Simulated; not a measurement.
The reference is WSi2 (space group I4/mmm, No. 139; a = 3.2024 Å, c = 7.8177 Å; relaxed with 0.1 eV smearing). Axes: x, y, z lie along a, b, c of the conventional cell.

Computed with PBEsol, without spin-orbit coupling.

Base values:

| Item | Result |
|---|---|
| Pressure | 0.0 GPa |
| Shortest interatomic distance | 2.588 Å |

It is then changed as follows: uniaxial strain ε_zz = +2.50 %, all other strain components held at zero, atoms relaxed at fixed cell.

Question: Estimate the effect on the pressure.

Answer: The pressure (mean of the normal stresses, compression positive) goes from zero to -5.7 GPa.

Question: How does this affect the energy relative to the base?

Answer: The energy grows by 13 meV/atom.

Question: Estimate the effect on the shortest interatomic distance.

Answer: The shortest interatomic distance grows by 0.034 Å (2.588 Å → 2.622 Å). This isn't the stretch of one bond: the shortest pair is Si–Si along z in the base and Si–W in the strained cell.

No phonon test of stability was made. The final runs are not spin-polarised.
